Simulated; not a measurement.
Start from KMgF$_{3}$ in the cubic perovskite structure (space group Pm-3m, No. 221; a = 4.0541 Å). Axes: x, y, z lie along the cube axes.

Calculations: plane-wave PAW DFT at the PBE level (unnamed code 420 eV), no spin-orbit coupling.

For the base:

Pressure: 0.01 GPa
Shortest interatomic distance: 2.027 Å

One thing is altered: biaxial strain −1.00 %, plane normal [111], relaxed out of plane (Cartesian); in-plane vectors clamped, the third vector and the atoms free.

### Question
Estimate the effect on the pressure, shortest interatomic distance and out-of-plane strain.

### Answer
The pressure (mean of the normal stresses, compression positive) increases by 0.96 GPa (0.01 GPa → 0.97 GPa); the shortest interatomic distance drops by 0.009 Å, from 2.027 Å to 2.018 Å; the out-of-plane strain is +0.61 %.

Whether these cells are dynamically stable was not tested.
